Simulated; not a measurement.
Start of a relaxation of Ge/GaAs (001) superlattice on GaAs, mixed-anion interfaces in a 2x1 pattern:

```xyz
48
Lattice="8.1283 0.0000 0.0000 0.0000 4.0642 0.0000 0.0000 0.0000 34.5015" Properties=species:S:1:pos:R:3 pbc="T T T"
As     2.0321     0.0000    34.5015
Ge     6.0963     0.0000     0.0000
Ge     2.0321     2.0321     1.4397
Ge     6.0963     2.0321     1.4397
Ge     0.0000     2.0321     2.8794
Ge     4.0642     2.0321     2.8794
Ge     0.0000     0.0000     4.3190
Ge     4.0642     0.0000     4.3190
Ge     2.0321     0.0000     5.7587
Ge     6.0963     0.0000     5.7587
Ge     2.0321     2.0321     7.1984
Ge     6.0963     2.0321     7.1984
Ge     0.0000     2.0321     8.6381
Ge     4.0642     2.0321     8.6381
Ge     0.0000     0.0000    10.0778
Ge     4.0642     0.0000    10.0778
Ge     2.0321     0.0000    11.5175
Ge     6.0963     0.0000    11.5175
Ge     2.0321     2.0321    12.9572
Ge     6.0963     2.0321    12.9572
Ge     0.0000     2.0321    14.3968
Ge     4.0642     2.0321    14.3968
Ge     0.0000     0.0000    15.8365
Ge     4.0642     0.0000    15.8365
As     2.0321     0.0000    17.2762
Ge     6.0963     0.0000    17.2762
Ga     2.0321     2.0321    18.7116
Ga     6.0963     2.0321    18.7116
As     0.0000     2.0321    20.1471
As     4.0642     2.0321    20.1471
Ga     0.0000     0.0000    21.5825
Ga     4.0642     0.0000    21.5825
As     2.0321     0.0000    23.0180
As     6.0963     0.0000    23.0180
Ga     2.0321     2.0321    24.4534
Ga     6.0963     2.0321    24.4534
As     0.0000     2.0321    25.8889
As     4.0642     2.0321    25.8889
Ga     0.0000     0.0000    27.3243
Ga     4.0642     0.0000    27.3243
As     2.0321     0.0000    28.7597
As     6.0963     0.0000    28.7597
Ga     2.0321     2.0321    30.1952
Ga     6.0963     2.0321    30.1952
As     0.0000     2.0321    31.6306
As     4.0642     2.0321    31.6306
Ga     0.0000     0.0000    33.0660
Ga     4.0642     0.0000    33.0660
```

These are PBE (plane waves to 420 eV, PAW) values and carry that method's errors. No spin–orbit coupling. Its k-point mesh 4×8×1, Fermi–Dirac width 0.01 eV.

Held fixed: cell quantities a, b, angles; free forces relaxed under 0.025 eV/Å.

Q: What does it relax into, and how much energy is released?

A: The energy falls by 0.121 eV, and the end has space group Pmm2, which the start had and the run cannot lower.

```xyz
48
Lattice="8.1283 0.0000 0.0000 0.0000 4.0642 0.0000 0.0000 0.0000 34.5838" Properties=species:S:1:pos:R:3 pbc="T T T"
As     2.0321     0.0000    34.5428
Ge     6.0963     0.0000     0.0063
Ge     2.0321     2.0321     1.4760
Ge     6.0963     2.0321     1.4183
Ge    -0.0317     2.0321     2.8851
Ge     4.0959     2.0321     2.8851
Ge     0.0202     0.0000     4.3244
Ge     4.0440     0.0000     4.3244
Ge     2.0321     0.0000     5.7870
Ge     6.0963     0.0000     5.7479
Ge     2.0321     2.0321     7.2262
Ge     6.0963     2.0321     7.1929
Ge    -0.0114     2.0321     8.6507
Ge     4.0755     2.0321     8.6507
Ge    -0.0125     0.0000    10.0942
Ge     4.0767     0.0000    10.0942
Ge     2.0321     0.0000    11.5127
Ge     6.0963     0.0000    11.5571
Ge     2.0321     2.0321    12.9513
Ge     6.0963     2.0321    13.0115
Ge     0.0295     2.0321    14.4197
Ge     4.0346     2.0321    14.4197
Ge    -0.0442     0.0000    15.8650
Ge     4.1084     0.0000    15.8650
As     2.0321     0.0000    17.3017
Ge     6.0963     0.0000    17.3713
Ga     2.0321     2.0321    18.7894
Ga     6.0963     2.0321    18.7501
As    -0.0081     2.0321    20.2026
As     4.0723     2.0321    20.2026
Ga     0.0186     0.0000    21.6498
Ga     4.0456     0.0000    21.6498
As     2.0321     0.0000    23.1011
As     6.0963     0.0000    23.0624
Ga     2.0321     2.0321    24.5385
Ga     6.0963     2.0321    24.5075
As    -0.0107     2.0321    25.9555
As     4.0749     2.0321    25.9555
Ga    -0.0108     0.0000    27.3949
Ga     4.0749     0.0000    27.3949
As     2.0321     0.0000    28.8094
As     6.0963     0.0000    28.8475
Ga     2.0321     2.0321    30.2413
Ga     6.0963     2.0321    30.2924
As     0.0272     2.0321    31.7035
As     4.0369     2.0321    31.7035
Ga    -0.0543     0.0000    33.1450
Ga     4.1185     0.0000    33.1450
```
